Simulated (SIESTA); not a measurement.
**Short convergence ladders for PbS (Fm-3m, 2 atoms in the cell)**

```
PbS
1.0
    0.00000     2.95515     2.95515
    2.95515     0.00000     2.95515
    2.95515     2.95515     0.00000
Pb S
1 1
Cartesian
  0.00000   0.00000   0.00000
  2.95515   2.95515   2.95515
```

Base method: GGA PBEsol, numerical atomic orbitals DZP, PseudoDojo PBEsol standard norm-conserving potentials (rewritten from UPF to PSML) (SIESTA).

Base settings: XC.functional = GGA; XC.authors = PBEsol; potentials = PseudoDojo PBEsol standard; PAO.BasisSize = DZP; PAO.EnergyShift = 0.01 Ry; MeshCutoff = 400 Ry; kgrid.MonkhorstPack = 7 7 7; OccupationFunction = FD; ElectronicTemperature = 0.02 eV; MaxSCFIterations = 150.

Core times come from one kind of shared machine, to one figure; runs under 30 s give none.

**The force threshold of a relaxation**

On PbS (I4mm, 2 atoms in the cell): one atom moved by 0.15 angstrom.

In this ladder: MD.TypeOfRun = Broyden; MD.Steps = 40.

The mesh stays at the base's, so the ladder's end is converged at best in this setting alone.

Only quantities that move along the ladder and can be compared are tabulated.

| MD.MaxForceTol | free energy less the last step's (meV/atom) | largest force left (eV/Å) | relaxation steps | core time / last (rough) |
|---|---|---|---|---|
| 0.2 eV/Ang | 5.96 | 0.1893 | 2 | 0.4 |
| 0.1 eV/Ang | 0.52 | 0.0491 | 3 | 0.7 |
| 0.05 eV/Ang | 0.52 | 0.0491 | 3 | 0.6 |
| 0.03 eV/Ang | 0.03 | 0.0111 | 4 | 0.9 |
| 0.02 eV/Ang | 0.03 | 0.0111 | 4 | 1.0 |
| 0.01 eV/Ang | 0.00 | 0.0026 | 5 | 1.0 |
| 0.005 eV/Ang | 0.00 | 0.0026 | 5 | 1 |
| 0.002 eV/Ang | 0.00 | 0.0008 | 6 | 1 |
| 0.001 eV/Ang | 0.00 | 0.0008 | 6 | 1 |

Coarsest MD.MaxForceTol that holds the free energy within 1 meV/atom of the last step, with all finer ones: 0.1 eV/Ang; the step before is off by 6.0 meV/atom.

Coarsest MD.MaxForceTol that holds the largest force left within 0.005 eV/Å of the last step, with all finer ones: 0.01 eV/Ang; the step before is off by 0.010 eV/Å.

Two neighbours can agree and both be off: 0.1 eV/Ang and 0.05 eV/Ang differ by 0.00 meV/atom in the free energy, yet lie about 0.52 meV/atom from the last step.

**The size of a vacancy's supercell**

On PbS (Fm-3m, 4 atoms in the cell), and larger cells.

Steps: 2 x 1 x 1 supercell, one S atom taken out, nothing relaxed; 2 x 2 x 1 supercell, one S atom taken out, nothing relaxed; and so on, with the mesh thinned in proportion.

Only quantities that move along the ladder and can be compared are tabulated.

```csv
atoms,energy of the cell with the vacancy less the whole one (holds the removed atom on the program's zero: only its change counts) (eV),core time / last (rough)
4,301.841,0.1
8,301.851,0.2
16,301.823,0.4
24,301.885,1
```

Smallest size that holds the energy of the cell with the vacancy less the whole one (holds the removed atom on the program's zero: only its change counts) within 0.05 eV: not settled: the last two steps still differ by 0.062 eV, over half the tolerance, so the ladder does not show it.

On the base run: the starting cell has typed, rounded lattice constants, without a prior relaxation at this level. Its lattice was rescaled by up to half a per cent. Values carry the incompleteness of an atom-centred basis. A gap is left out here, as mesh or smearing make it unsure.
